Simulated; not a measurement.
The reference is HgTe in the zinc blende structure (space group F-43m, No. 216; a = 6.5728 Å).

The values are results of Kohn–Sham DFT with the r2SCAN functional, run with PAW and 500 eV plane waves, spin-orbit coupling left out, not measurements.

For the base:

The pressure comes out as 0.0 GPa and the band gap comes out as zero.

One thing is altered: an isotropic linear strain of +2.00 %; the atoms relax in the strained cell.

What does the calculation give for the energy relative to the base, pressure and band gap after the change?

The energy rises by 15 meV/atom; the pressure goes from zero to -2.0 GPa; the band gap stays zero.

With Hg and Te present, leaving out spin-orbit coupling can change the band edges. No phonon test of stability was made. The final runs are not spin-polarised. The zero gap is a property of the material: HgTe is a semimetal with inverted bands, whose highest filled and lowest empty levels touch at Γ by cubic symmetry, which an isotropic strain keeps.
